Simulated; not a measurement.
A computed series for HgSe: response to strain

Start from HgSe in the zinc blende structure (space group F-43m, No. 216; a = 6.260 Å). Axes: x, y, z lie along the cube axes.

Strains are applied to the cell and any free atomic positions relax.

All numbers come from PBE/PAW, no spin-orbit coupling.

Notes on the quantities. energy relative to the base: free energy F.

| case | energy relative to the base | shortest interatomic distance |
|---|---|---|
| base | 0 meV/atom | 2.711 Å |
| tensor shear ε_xy = +0.86 % | +0.6 meV/atom | 2.709 Å |
| tensor shear ε_xy = +0.57 % | +0.3 meV/atom | 2.709 Å |
| tensor shear ε_xy = +1.14 % | +1.1 meV/atom | 2.708 Å |
| tensor shear ε_xy = +0.29 % | +0.1 meV/atom | 2.709 Å |
| tensor shear ε_xy = +1.43 % | +1.7 meV/atom | 2.708 Å |
| tensor shear ε_xy = +1.71 % | +2.4 meV/atom | 2.707 Å |
| tensor shear ε_xy = +2.00 % | +3.3 meV/atom | 2.707 Å |

No phonon test of stability was made. All final runs are without spin polarisation.
